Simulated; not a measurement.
Base system: MgS in the rock salt structure (space group Fm-3m, No. 225; a = 5.1820 Å).

Modification: Ca takes the place of Mg on all its sites; the structure is relaxed again.

Levels (PAW): PBEsol (420 eV, no SOC); r2SCAN (500 eV, without spin-orbit coupling); HSE06 (420 eV, no spin-orbit coupling).

At the geometry relaxed with PBEsol, these levels gave the following band gaps, in shuffled order: (a) 2.72 eV, (b) 2.16 eV, (c) 3.33 eV.

Task: Match each gap to its level.

Result: (a) r2SCAN; (b) PBEsol; (c) HSE06.

Single points use the geometry relaxed with PBEsol. HSE06 gaps are upper bounds (no full band path). Whether these cells are dynamically stable was not tested.
